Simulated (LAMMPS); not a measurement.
LAMMPS 22 Jul 2025, classical MD, BKS: SiO2, 1536 atoms.

* **task**: MD, nve
* **potential**: BKS
* **copies of the repeat unit**: 4×4×4
* **shape (slab and sphere leave vacuum in the box)**: bulk
* **steps**: 200
* **timestep**: 1 fs
* **neighbor skin**: 2 Å
* **neigh_modify**: every 1 delay 0 check yes
* **thermo**: 50
* **kspace_style**: pppm
* **pair cutoff**: 10 Å
* **newton**: on (default)
* **atom_modify sort (bins of 2 Å where set)**: 1000 (default)
* **comm_style**: brick (default)
* **box**: 29.2 × 29.2 × 29.2 Å
* **start**: generated ideal β-cristobalite lattice, warmed in an untimed run

All runs start from one configuration, warmed at this fixed volume for 1000 steps under a thermostat at 900 K. The reference run has a mean temperature of 896 K and a mean pressure of -1.1 GPa.

Yardstick: the run with kspace_accuracy = 1e-08, kspace_modify order 7, which is not proven converged either. Each setting ran once; only counts and results are compared.

Measured:

| setting | k-space grid | energy against the reference | difference in forces on 48 atoms (largest component) |
|---|---|---|---|
| the reference | 72×72×72 | — | — |
| kspace_accuracy = 1e-06, kspace_modify order 5 diff ik (default) | 60×60×60 | +0.0025 meV/atom | 0.024 meV/Å |
| kspace_accuracy = 1e-05, kspace_modify order 5 diff ik (default) | 36×36×36 | +0.029 meV/atom | 0.18 meV/Å |
| kspace_accuracy = 0.001, kspace_modify order 5 diff ik (default) | 15×15×15 | +1.9 meV/atom | 5.8 meV/Å |
| kspace_accuracy = 0.01, kspace_modify order 5 diff ik (default) | 9×9×9 | +21 meV/atom | 46 meV/Å |
| kspace_accuracy = 0.1, kspace_modify order 5 diff ik (default) | 4×4×4 | +430 meV/atom | 650 meV/Å |

Question: How far does the result lie from the reference with kspace_accuracy = 0.0001, kspace_modify order 5 diff ik (default)?

Answer: k-space grid: 24×24×24; energy against the reference: +0.21 meV/atom; difference in forces on 48 atoms (largest component): 1.2 meV/Å. Total energies are compared; such shifts often cancel in part in energy differences. Energies and forces are those of the first step; by LAMMPS's own estimate the reference reaches a relative force accuracy of 4e-07.
